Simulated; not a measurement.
KF: band gap against strain

KF (rock salt, Fm-3m, 19.911 Å³/atom at rest) under an equal strain ε in the (001) plane with the normal axis free, as in a coherent film. PBE in a plane-wave DFT program (PAW, default set), 420 eV, 11×11×11 Γ-centred mesh, Fermi-Dirac smearing 0.05 eV; ions are relaxed within the symmetry of each cell. Gaps are the smallest over the k-mesh and a band path, without spin-orbit coupling; in all rows the valence edge lies at Γ and the conduction edge at Γ.

Here s stands for strain and Eg for gap.

```
strain (%)  gap (eV)
----------  --------
-3.00              ?
-1.50          6.064
-1.00          6.030
-0.50          5.995
0.00           5.961
```

**Question.** Fit Eg against s with a straight line, and predict the withheld value at s = -3.00.

**Answer.** Means: s -0.75000, Eg 6.0125. About the means, the sum of products is -0.086000 and the sum of squares of s is 1.2500; the slope is their ratio. Least squares gives Eg = 5.9609 - 0.06880·s. Residuals (row less fit): -0.0001, 0.0003, -0.0003, 0.0001; standard error 0.0003 (degrees of freedom: 2). Over these rows the gap moves by -6.9 ± 0.03 eV per unit strain. At the withheld row, Eg = 5.9609 - 0.06880 × (-3.0) = 6.1673 eV. The calculation gives 6.162 eV, 0.0053 eV below the prediction (2.6 % of the range of Eg in the table). The row lies outside the fitted rows, so this is an extrapolation. The fitted rows scatter only by rounding.

One order more, fitted to all 7 runs of the series, follows each within 0.001, so the miss is the next term of a smooth law. Rows are the converged runs of the series near zero and its far end; series whose fitted rows scatter by over a few per cent of the range, as at a crossing or softening among them, aren't shown in this form. Most that stay on the fit to the last digits aren't either.
